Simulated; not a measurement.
(ZnS)5/(CdS)9 wurtzite (0001) superlattice on ZnS (ZnS held in this type, which need not be the stable form), space group P3m1.

The geometry comes from a PBE relaxation.

```yaml
crystal:
  lattice:
    - [3.84492, 0.00000, 0.00000]
    - [-1.92246, 3.32980, 0.00000]
    - [0.00000, 0.00000, 48.72267]
  atoms:
    - { symbol: Zn, position: [0.33333, 0.66667, 0.00022] }
    - { symbol: S, position: [0.33333, 0.66667, 0.04826] }
    - { symbol: Zn, position: [0.66667, 0.33333, 0.06500] }
    - { symbol: S, position: [0.66667, 0.33333, 0.11302] }
    - { symbol: Zn, position: [0.33333, 0.66667, 0.12976] }
    - { symbol: S, position: [0.33333, 0.66667, 0.17778] }
    - { symbol: Zn, position: [0.66667, 0.33333, 0.19452] }
    - { symbol: S, position: [0.66667, 0.33333, 0.24254] }
    - { symbol: Zn, position: [0.33333, 0.66667, 0.25917] }
    - { symbol: S, position: [0.33333, 0.66667, 0.30696] }
    - { symbol: Cd, position: [0.66667, 0.33333, 0.33037] }
    - { symbol: S, position: [0.66667, 0.33333, 0.38195] }
    - { symbol: Cd, position: [0.33333, 0.66667, 0.40549] }
    - { symbol: S, position: [0.33333, 0.66667, 0.45708] }
    - { symbol: Cd, position: [0.66667, 0.33333, 0.48063] }
    - { symbol: S, position: [0.66667, 0.33333, 0.53223] }
    - { symbol: Cd, position: [0.33333, 0.66667, 0.55578] }
    - { symbol: S, position: [0.33333, 0.66667, 0.60739] }
    - { symbol: Cd, position: [0.66667, 0.33333, 0.63094] }
    - { symbol: S, position: [0.66667, 0.33333, 0.68254] }
    - { symbol: Cd, position: [0.33333, 0.66667, 0.70610] }
    - { symbol: S, position: [0.33333, 0.66667, 0.75770] }
    - { symbol: Cd, position: [0.66667, 0.33333, 0.78125] }
    - { symbol: S, position: [0.66667, 0.33333, 0.83286] }
    - { symbol: Cd, position: [0.33333, 0.66667, 0.85640] }
    - { symbol: S, position: [0.33333, 0.66667, 0.90799] }
    - { symbol: Cd, position: [0.66667, 0.33333, 0.93157] }
    - { symbol: S, position: [0.66667, 0.33333, 0.98343] }
```

Level of theory: HSE06 (plane waves to 420 eV, PAW). Spin–orbit coupling is left out. Its k-point mesh 6×6×1, Fermi–Dirac width 0.01 eV. HSE06 ran on meshes of its own (6×6×1); its edges and gaps are taken over the mesh and over extra points off it, mostly where PBE has its edges.

List the levels next to the gap at (0.000, 0.000, 0.500) of this cell's own (folded) zone, from the top of the valence band (the table ends after a fixed count of bands, which can cut a degenerate set).


```csv
band,E − E_v (eV)
v4,-0.226
v3,-0.226
v2,0.000
v1,0.000
c1,1.277
c2,1.783
c3,2.330
c4,2.625
```
